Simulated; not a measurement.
Subject: the formation energy of the neutral 2 B_Si in Si (diamond, Fd-3m). Reaction: 2 B (R-3m) + 46 Si (diamond) → cell A.

Cell A: a supercell of 48 sites of Si (diamond, Fd-3m) with two times B on a Si site (4 Si at 2.15 Å); the closest two of these centres are 3.8 Å apart, and with their periodic images they fill a whole (001) plane, so this is a continuous boron layer and not a pair of isolated defects; atoms over 4.5 Å from these centres sit 0.12 Å off their sites on average, since the Si between the boron layers stretches along the held long axis to make up for the short B–Si bonds; spin state with PBE: run without spin, k-point mesh 4×4×1.
```yaml
crystal:
  lattice:
    - [5.42105, 0.00000, 0.00000]
    - [0.00000, 5.42105, 0.00000]
    - [0.00000, 0.00000, 32.52628]
  atoms:
    - { symbol: Si, position: [0.00000, 0.00000, 0.00000] }
    - { symbol: Si, position: [0.25000, 0.25000, 0.04255] }
    - { symbol: Si, position: [0.00000, 0.50000, 0.08512] }
    - { symbol: Si, position: [0.25000, 0.75000, 0.12767] }
    - { symbol: Si, position: [0.50000, 0.00000, 0.08512] }
    - { symbol: Si, position: [0.75000, 0.25000, 0.12767] }
    - { symbol: Si, position: [0.50000, 0.50000, 0.00000] }
    - { symbol: Si, position: [0.75000, 0.75000, 0.04255] }
    - { symbol: Si, position: [0.00000, 0.00000, 0.17023] }
    - { symbol: Si, position: [0.25000, 0.25000, 0.21278] }
    - { symbol: Si, position: [0.00000, 0.50000, 0.25531] }
    - { symbol: Si, position: [0.25000, 0.75000, 0.29792] }
    - { symbol: Si, position: [0.50000, 0.00000, 0.25531] }
    - { symbol: Si, position: [0.75000, 0.25000, 0.29792] }
    - { symbol: Si, position: [0.50000, 0.50000, 0.17023] }
    - { symbol: Si, position: [0.75000, 0.75000, 0.21278] }
    - { symbol: Si, position: [0.00000, 0.00000, 0.34050] }
    - { symbol: Si, position: [0.25000, 0.25000, 0.38351] }
    - { symbol: Si, position: [0.00000, 0.50000, 0.42581] }
    - { symbol: Si, position: [0.25000, 0.75000, 0.46996] }
    - { symbol: Si, position: [0.50000, 0.00000, 0.42581] }
    - { symbol: Si, position: [0.75000, 0.25000, 0.46996] }
    - { symbol: Si, position: [0.50000, 0.50000, 0.34050] }
    - { symbol: Si, position: [0.75000, 0.75000, 0.38351] }
    - { symbol: B, position: [0.00000, 0.00000, 0.50000] }
    - { symbol: Si, position: [0.25000, 0.25000, 0.53004] }
    - { symbol: Si, position: [0.00000, 0.50000, 0.57419] }
    - { symbol: Si, position: [0.25000, 0.75000, 0.61649] }
    - { symbol: Si, position: [0.50000, 0.00000, 0.57419] }
    - { symbol: Si, position: [0.75000, 0.25000, 0.61649] }
    - { symbol: B, position: [0.50000, 0.50000, 0.50000] }
    - { symbol: Si, position: [0.75000, 0.75000, 0.53004] }
    - { symbol: Si, position: [0.00000, 0.00000, 0.65950] }
    - { symbol: Si, position: [0.25000, 0.25000, 0.70208] }
    - { symbol: Si, position: [0.00000, 0.50000, 0.74469] }
    - { symbol: Si, position: [0.25000, 0.75000, 0.78722] }
    - { symbol: Si, position: [0.50000, 0.00000, 0.74469] }
    - { symbol: Si, position: [0.75000, 0.25000, 0.78722] }
    - { symbol: Si, position: [0.50000, 0.50000, 0.65950] }
    - { symbol: Si, position: [0.75000, 0.75000, 0.70208] }
    - { symbol: Si, position: [0.00000, 0.00000, 0.82977] }
    - { symbol: Si, position: [0.25000, 0.25000, 0.87233] }
    - { symbol: Si, position: [0.00000, 0.50000, 0.91488] }
    - { symbol: Si, position: [0.25000, 0.75000, 0.95745] }
    - { symbol: Si, position: [0.50000, 0.00000, 0.91488] }
    - { symbol: Si, position: [0.75000, 0.25000, 0.95745] }
    - { symbol: Si, position: [0.50000, 0.50000, 0.82977] }
    - { symbol: Si, position: [0.75000, 0.75000, 0.87233] }
```

Reference: B (R-3m), 12 atoms in the cell, k-point mesh 8×8×8 on the run's own vectors. Conventional cell: a = b = 4.8607 Å, c = 12.4614 Å, α = β = 90.00°, γ = 120.00°.

Reference: Si (diamond, Fd-3m), 48 atoms in the cell, the relaxed perfect crystal repeated, atoms not moved again, k-point mesh 4×4×1 on the run's own vectors.

All numbers come from an electronic-structure code, plane waves with PAW, its PAW set soft_1, cutoff 500 eV. The structures are at rest with PBE+D3(BJ), within the held lattices; other levels are single points on them. Neutral cells; Fermi-Dirac smearing of at most 0.05 eV in the solids, energies taken to zero width. The lattices are those relaxed with PBE+D3(BJ), so at other levels the solids can be strained. Larger cells are relaxed from a start prepared with the learned potential CHGNet, on a coarser mesh till forces fall under 0.03 eV/Å, which some starts already meet. Space groups of crystals are read within 0.01 Å. Static lattices, no vibrational contributions. Cells are local rest points, mostly with their start's symmetry. No correction for cell size. Mesh and cell size may move defect energies by 0.1 eV or more. The host distorts throughout a defect's cell, so the value holds the energy of that distortion too.

### Question
Predict the value from r2SCAN+D4.

### Answer
2.79 eV, for 2 B (R-3m) + 46 Si (diamond) → cell A.
